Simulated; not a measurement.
A 64-atom cell of B on the C site in graphite, charge 0, off equilibrium (a step of a relaxation). These are PBE-D3(BJ), PAW (plane waves to 420 eV) values and carry that method's errors. 3×3×4 Γ-centred k-points, no spin polarisation. The relaxation began from host sites, with small random moves.

```
64
Lattice="9.860 0.000 0.000 -4.930 8.539 0.000 0.000 0.000 6.750" Properties=species:S:1:pos:R:3 pbc="T T T"
B     -0.017     0.030     1.736
C     -0.041    -0.026     5.098
C      0.022     1.455     1.641
C      1.250     0.667     5.026
C     -1.256     2.101     1.644
C     -1.230     2.143     5.061
C     -1.199     3.513     1.708
C      0.003     2.852     5.069
C     -2.460     4.264     1.683
C     -2.462     4.275     5.056
C     -2.501     5.673     1.643
C     -1.237     4.974     5.060
C     -3.669     6.372     1.646
C     -3.704     6.404     5.057
C     -3.671     7.809     1.636
C     -2.468     7.121     5.056
C      2.463    -0.040     1.643
C      2.467    -0.001     5.054
C      2.417     1.443     1.719
C      3.689     0.708     5.065
C      1.220     2.154     1.743
C      1.228     2.132     5.055
C      1.268     3.543     1.641
C      2.469     2.854     5.065
C     -0.003     4.274     1.680
C      0.006     4.267     5.069
C     -0.001     5.700     1.683
C      1.241     4.983     5.062
C     -1.233     6.399     1.680
C     -1.236     6.411     5.057
C     -1.272     7.863     1.661
C      0.007     7.118     5.057
C      4.932    -0.004     1.695
C      4.934     0.008     5.063
C      4.929     1.430     1.681
C      6.156     0.708     5.068
C      3.705     2.130     1.690
C      3.698     2.134     5.053
C      3.697     3.562     1.695
C      4.932     2.845     5.054
C      2.464     4.261     1.685
C      2.473     4.267     5.064
C      2.417     5.667     1.714
C      3.706     4.978     5.063
C      1.240     6.410     1.688
C      1.237     6.412     5.062
C      1.205     7.850     1.736
C      2.462     7.107     5.060
C      7.337    -0.016     1.690
C      7.392     0.008     5.065
C      7.380     1.394     1.637
C      8.585     0.731     5.100
C      6.168     2.135     1.694
C      6.165     2.143     5.061
C      6.157     3.553     1.683
C      7.397     2.844     5.071
C      4.937     4.274     1.685
C      4.921     4.270     5.060
C      4.915     5.721     1.738
C      6.170     4.984     5.060
C      3.674     6.352     1.669
C      3.699     6.396     5.058
C      3.730     7.777     1.678
C      4.872     7.112     5.079
```

Which atoms (counted from 1) feel the largest forces, and how much energy is released by the end of this relaxation?


| atom | Fx | Fy | Fz | size (eV/Å) |
|---|---|---|---|---|
| C63 | -5.75 | -0.23 | 0.16 | 5.76 |
| C31 | 3.36 | -2.89 | 0.13 | 4.43 |
| C17 | -1.60 | 3.22 | 0.28 | 3.60 |
| C49 | 3.48 | -0.66 | -0.18 | 3.54 |
| C13 | -2.60 | 2.31 | 0.30 | 3.49 |
| C11 | 3.38 | -0.52 | 0.32 | 3.43 |
Relaxation lowers the energy by 1.68 eV.
